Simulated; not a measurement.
## SnSe2, response to strain

The parent structure is SnSe$_{2}$ in the CdI2 type structure (space group P-3m1, No. 164; a = 3.840 Å, c = 6.006 Å; layered, stacked along the Cartesian z axis). Axes: x lies along a and z along c of the hexagonal cell.

Strains are applied to the cell and any free atomic positions relax; under biaxial strain the out-of-plane vector relaxes too; under stress the whole cell relaxes.

Calculations: PBE-D3(BJ), no spin-orbit coupling.

| variant | band gap | smallest direct gap | volume per atom | gap character |
|---|---|---|---|---|
| base | 0.36 eV | 0.82 eV | 25.57 Å³ | indirect, K–Γ (79 % along) → k = (0, 0.400, 1/3) in the run's primitive reciprocal basis |
| biaxial strain +1.02 %, plane normal [001], relaxed out of plane | 0.26 eV | 0.57 eV | 25.77 Å³ | indirect, K–Γ (79 % along) → k = (0, 0.400, -1/3) in the run's primitive reciprocal basis |
| biaxial strain +1.53 %, plane normal [001], relaxed out of plane | 0.21 eV | 0.44 eV | 25.85 Å³ | indirect, K–Γ (79 % along) → k = (0, 0.400, -1/3) in the run's primitive reciprocal basis |
| biaxial strain +3.73 %, plane normal [001], relaxed out of plane | zero | – | ___ | – |
| isotropic strain +5.02 % | 0.29 eV | 0.30 eV | 29.62 Å³ | indirect, K–Γ (85 % along) → Γ |
| uniaxial strain ε_xx = +2.95 % | 0.22 eV | 0.57 eV | 26.32 Å³ | indirect, Γ–C (21 % along) → k = (0, 0.400, 1/3) in the run's primitive reciprocal basis |
| uniaxial stress, 0.5 GPa compression along x | 0.38 eV | 0.88 eV | 25.52 Å³ | indirect, Γ–C (21 % along) → k = (0.400, 0, -1/3) in the run's primitive reciprocal basis |
| uniaxial stress, 2 GPa compression along x | ___ | 1.02 eV | 25.37 Å³ | indirect, k = (0.100, 0.100, 0) in the run's primitive reciprocal basis → k = (0.400, 0, -1/3) in the run's primitive reciprocal basis |
| uniaxial stress, 0.5 GPa compression along z | 0.23 eV | ___ | 25.25 Å³ | indirect, K–Γ (79 % along) → k = (0, 0.400, 1/3) in the run's primitive reciprocal basis |
| tensor shear ε_xy = +1.12 % | 0.30 eV | 0.82 eV | 25.56 Å³ | indirect, k = (0.100, 0.100, 0) in the run's primitive reciprocal basis → k = (0.400, -0.400, 1/3) in the run's primitive reciprocal basis |

Task: What belongs in the blanks?

Result: 
- biaxial strain +3.73 %, plane normal [001], relaxed out of plane, volume per atom: 25.98 Å³
- uniaxial stress, 2 GPa compression along x, band gap: 0.39 eV
- uniaxial stress, 0.5 GPa compression along z, smallest direct gap: 0.66 eV

A case with no gap was solved on a k-mesh chosen for an insulator, which is coarse for it. Stability under load was not tested beyond the relaxation. The final runs are not spin-polarised. All these gaps, zero or small, can change with the level of theory. Band edges given as k = (…) are points of the 10 × 10 × 6 k-mesh. The true extremum can lie between mesh points, so the indirect gaps can be somewhat smaller than listed, and differences of a few hundredths of an eV between rows are not resolved. Labels are those of the standard path for the cell's own space group.
